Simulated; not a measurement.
Consider the following.

```xyz
2
Lattice="0.0000 2.6401 2.6401 2.6401 0.0000 2.6401 2.6401 2.6401 0.0000" Properties=species:S:1:pos:R:3 pbc="T T T"
K      0.0000     0.0000     0.0000
F      2.6401     2.6401     2.6401
```

No spin polarisation.

Level of theory: PBEsol (plane waves to 420 eV, PAW, no spin-orbit coupling). k-mesh 11×11×11 (Γ-centred); smearing 0.05 eV (Fermi–Dirac).

Question: What is the computed electron mass?

Answer: 0.53 mₑ (at Γ).

Question: What gap character does the calculation give?

Answer: Direct at Γ.

Question: What pressure does the calculation give?

Answer: 0.51 GPa.

Question: What is the computed space group?

Answer: Fm-3m (No. 225).

The cells carry an imposed strain or load. Masses are band curvatures over ±0.01 Å⁻¹ around the edge. Whether these cells are dynamically stable was not tested. The cell was made from KF in the rock salt structure (space group Fm-3m, No. 225) by this change: isotropic strain −0.50 %.

The program is a quantum-chemistry and plane-wave code.
